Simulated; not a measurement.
# LaCuSeO (space group P4/nmm, No. 129)

Space group P4/nmm, origin choice 1 (No. 129); a = b = 4.0162 Å, c = 8.6367 Å, α = β = γ = 90.00°

```
atom  site  symmetry       x       y       z
----  ----  --------  ------  ------  ------
La      2c       4mm  0.5000  0.0000  0.1427
Cu      2b      -4m2  0.5000  0.5000  0.5000
Se      2c       4mm  0.0000  0.5000  0.3314
O       2a      -4m2  0.0000  0.0000  0.0000
```

Computed with plane-wave PAW DFT at the PBEsol level (unnamed code 420 eV), no spin-orbit coupling. Γ-centred 8×8×4 mesh, Fermi–Dirac width 0.05 eV.

The volume per atom is 17.41 Å³. The density is 7.09 g/cm³. The band gap comes out as 1.42 eV, direct at Γ and the total energy is -4685.180 eV/atom (σ→0; compares only within this code and set-up).

No phonon test of stability was made. No Hubbard U is applied. All final runs are without spin polarisation.
